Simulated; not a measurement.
Results of r²SCAN (PAW) for Rb2TiCl6 (Fm-3m, No. 225, 9 atoms in the cell; start COD 1010193).

Settings: plane-wave cutoff 560 eV, 6×6×6 k mesh, Fermi–Dirac smearing 0.01 eV, no spin polarisation, scalar-relativistic PAW data made under PBE.

Cell (measured lattice):

Space group Fm-3m (No. 225); a = b = c = 9.9220 Å, α = β = γ = 90.00°

```csv
atom,site,symmetry,x,y,z
Rb,8c,-43m,0.2500,0.2500,0.2500
Ti,4a,m-3m,0.0000,0.0000,0.0000
Cl,24e,4m.m,0.0000,0.0000,0.2350
```
(The calculation used a cell of 9 atoms; values per cell refer to that cell.)

### Question
What does this level give for the band gap, smallest direct gap on the k points sampled and Γ–Γ gap?

### Answer

band gap: 2.50 eV
smallest direct gap on the k points sampled: 2.52 eV
Γ–Γ gap: 2.54 eV

Note: the file's cell can be that of a phase stable at another temperature; cell and atoms aren't relaxed at this level (largest force component 0.24 eV/Å, pressure 1.0 GPa).

Spin–orbit coupling is not included.

Computed values are for the static lattice.
